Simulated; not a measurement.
Data:

```
CELL_PARAMETERS angstrom
      2.51116     1.45863     4.42325
     -2.49671     1.45483     4.41643
      0.00394    -2.93321     4.42619
ATOMIC_POSITIONS crystal
  Ga 0.35796 0.35657 0.35582
  Ga 0.14347 0.14227 0.14394
  Ga 0.64204 0.64343 0.64418
  Ga 0.85653 0.85773 0.85606
  O  0.55287 0.94691 0.25013
  O  0.24971 0.55319 0.94761
  O  0.94700 0.25014 0.55243
  O  0.44713 0.05309 0.74987
  O  0.75029 0.44681 0.05239
  O  0.05300 0.74986 0.44757
```

No spin polarisation.

Computed with PBE/PAW, no SOC, earlier PAW set. Γ-centred 8×8×8 mesh, Fermi–Dirac width 0.05 eV.

Problem. Predict the space group and pressure.

Solution. The space group is P-1 (No. 2) and the pressure (mean of the normal stresses, compression positive) is 70.2 kbar.

The cells carry an imposed strain or load. No phonon test of stability was made. The cell was made from Ga$_{2}$O$_{3}$ in the corundum structure (space group R-3c, No. 167) by this change: strain tensor (xx, yy, zz, yz, xz, xy) = (−0.99, +0.22, −2.63, −0.15, +0.14, +0.08) %.
